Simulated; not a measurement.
Functionals compared on a constructed model of the (111) surface of fcc Ir, a pseudomorphic layer of Re in the host's stacking (bottom of the slab: a bare face, its two planes held), in the program (plane waves, PAW). The structure was relaxed with PBE; the other rows are single points on it. Cutoff 420 eV.

Model: 7-atom slab, 13.8 Å thick at the start with caps and adatoms (thin: gaps and levels are the slab's own), 16x16x1 mesh, Fermi-Dirac 0.1 eV, dipole correction, 2 atoms held, the rest relaxed; held to the start's symmetry, so lower structures may exist; no spin, no spin-orbit, no U. In PBE it lies 0.03 eV a 1x1 cell over the lowest computed structure of the same composition (a pseudomorphic layer of Re in the other hollow). These notes are the PBE run's.

```tsv
functional	work function of the top face (eV)	rough cost of the single point
PBE	5.39	–
RPBE	(withheld)	very roughly 16 core-seconds
```

Task: Complete the blanks.

Result: 
- RPBE, work function of the top face (eV): 5.25

The program is a quantum-chemistry and plane-wave code.
